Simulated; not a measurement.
**Pulling apart bcc W on a (211) plane**

A periodic column of 10 atoms of bcc W on a (211) plane, 13.0 Å high with a cross-section of 12.42 Å², is opened rigidly by δ between two planes (W and W) that lie 1.30 Å apart in the crystal; no atom relaxes. E is the energy per area over the closed crystal. It reaches 7.32 J/m² at δ = 3.5 Å and 7.512 J/m² at 7 Å, which is taken as W, the work of separation into unrelaxed faces. Rose's binding relation, made for metals, has E = W·[1 - (1 + t)·exp(-t)] with t = δ/λ, so each row gives a t, and t should be a line through zero in δ. At large t a small error in W moves t much: 1 % in W is about 0.05 at t = 3. Level of theory: PBE (plane waves to 420 eV, PAW). All rows share a 15×9×4 k mesh and Fermi-Dirac smearing of 0.1 eV (energies taken to zero smearing), without spin polarisation or spin-orbit coupling.

| δ (Å) | t | E (J/m²) |
|---|---|---|
| 0.30 | 0.48 | 0.642 |
| 0.45 | 0.73 | 1.240 |
| 0.60 | 0.97 | 1.902 |
| 0.80 | 1.30 | 2.793 |
| 1.00 | 1.62 | 3.626 |
| 1.70 | ? | ? |

The 5 complete rows are fitted with a straight line, t against δ. With u = δ - 0.63, the rows have u = -0.33000, -0.18000, -0.03000, 0.17000, 0.37000. Means: u 0, t 1.020. About the means, the sum of products is 0.50150 and the sum of squares of u is 0.30800; the slope is their ratio. Least squares gives t = 1.020 + 1.628·u. Residuals (row less fit): -0.003, 0.003, -0.001, 0.003, -0.002; standard error 0.003 (degrees of freedom: 3). The slope gives λ = 0.61 Å, and the line's value at δ = 0 is -0.01, where the relation has zero. The relation's largest opening stress is W/(e·λ) = 7.512/(2.718 × 0.61) × 10 = 45 GPa; the steepest step between computed openings has 45 GPa.

Estimate the missing t (δ = 1.70); what did the run itself give?

u = 1.07000, so t = 1.020 + 1.628 × 1.07000 = 2.762. The calculation gives 2.72, 0.042 below the prediction (1.9 % of the range of t in the table). The row lies outside the fitted rows, so this is an extrapolation.

 Openings of 0.15, 1.3, 2.2 and 2.8 Å were run too and aren't shown. Only series are tabulated where E rises all the way to W of 0.6 J/m² or more and the shown t lie near a line through zero, so the table doesn't show how often the relation holds.

In energy, the predicted t means E = 7.512 × [1 - (1 + 2.76)·exp(-2.76)] = 5.72 J/m², against 5.67 J/m² from the run.

Each row is one calculation, so residuals can be the form's limits or numerical noise.
